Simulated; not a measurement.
The reference is Be$_{2}$C (space group Fm-3m, No. 225; a = 4.328 Å). Axes: x, y, z lie along the cube axes.

All numbers come from PBE, scalar-relativistic without spin-orbit coupling.

The change: uniaxial strain ε_zz = −1.00 %, all other strain components held at zero; the atoms relax in the strained cell.

Problem. Predict the stress tensor and what it implies for the stiffness.

Solution. Stress of the strained cell less that of the base (GPa, compression positive):
```
   0.19    0.00    0.00
   0.00    0.19    0.00
   0.00    0.00    5.83
```

Then −Δσ_ii/ε with ε = -0.0100 gives relaxed-ion elastic constants: C33 ≈ 583 GPa.

No phonon test of stability was made.
